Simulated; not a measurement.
What pressure 50 GPa does to InSe

The parent structure is InSe (space group R3m, No. 160; a = 4.037 Å, c = 24.903 Å (hexagonal axes); layered, stacked along the Cartesian z axis).

Modification: a hydrostatic pressure of 50 GPa.

All numbers come from PBE-D3(BJ), PAW, 420 eV (spin-orbit coupling left out), earlier PAW set. Settings: 10×10×10 k-points, 0.05 eV Fermi–Dirac smearing.

The volume per atom shrinks by 13.364 Å³ (29.29 Å³ → 15.92 Å³) and the density rises by 4.61 g/cm³ (5.49 g/cm³ → 10.10 g/cm³). The lattice parameter a shrinks by 1.210 Å to 2.827 Å and the c/a ratio goes up by 3.595 (6.169 → 9.764). The shortest interatomic distance falls by 0.017 Å to 2.643 Å and the enthalpy H = E + PV relative to the base's energy amounts to +6.44 eV/atom. The band gap becomes zero (base: 0.30 eV).

Final structure:

```yaml
crystal:
  lattice:
    - [1.41364, 0.81616, 9.20164]
    - [-1.41364, 0.81616, 9.20164]
    - [0.00000, -1.63233, 9.20164]
  atoms:
    - { symbol: In, position: [0.89645, 0.89645, 0.89645] }
    - { symbol: In, position: [0.99239, 0.99239, 0.99239] }
    - { symbol: Se, position: [0.40575, 0.40575, 0.40575] }
    - { symbol: Se, position: [0.14770, 0.14770, 0.14770] }
```

Cost of the whole job for the changed cell (relaxation, final SCF and bands): around 12 core-minutes (rough).

The mesh was chosen for an insulator and is coarse for the gapless case. From pressure 50 GPa on, the axis ratios lie over 15 % from the base's, so the cell there is far from its starting form. Load acts through the strain it causes; cell and atoms are relaxed under it. Stability against distortions was not tested. No other phases were tried under pressure. All final runs are without spin polarisation. A zero or small gap of InSe can be the functional's error rather than a property of the material.
